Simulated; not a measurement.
Start from KZnF₃ in the cubic perovskite structure (space group Pm-3m, No. 221).

```
KZnF3
1.0
    4.05228     0.00000     0.00000
    0.00000     4.05228     0.00000
    0.00000     0.00000     4.05228
K Zn F
1 1 3
Cartesian
  0.00000   0.00000   0.00000
  2.02614   2.02614   2.02614
  2.02614   0.00000   2.02614
  0.00000   2.02614   2.02614
  2.02614   2.02614   0.00000
```

Cartesian axes are those of the cell as printed.

The values are results of Kohn–Sham DFT with the PBEsol functional, run with PAW and 420 eV plane waves, scalar-relativistic without spin-orbit coupling, not measurements.

Modification: the cell is scaled by 1.0240 in all directions; the atoms relax in the strained cell.

Task: Predict the stress tensor and what it implies for the stiffness.

Result: Stress of the strained cell less that of the base (GPa, compression positive):
```
  -4.80    0.00    0.00
   0.00   -4.80    0.00
   0.00    0.00   -4.80
```

Then B = −ΔP/(ΔV/V₀) with ΔV/V₀ = 0.0737 gives secant stiffness values (nonlinear terms included at this strain): B ≈ 65 GPa.

As a check, the harmonic strain energy −½ V₀ Δσ:ε is 14 meV/atom; the computed energy rise is 16 meV/atom.

Stability against distortions was not tested. Many cubic perovskites are stable only at high temperature; tilts and polar distortions were not tested.
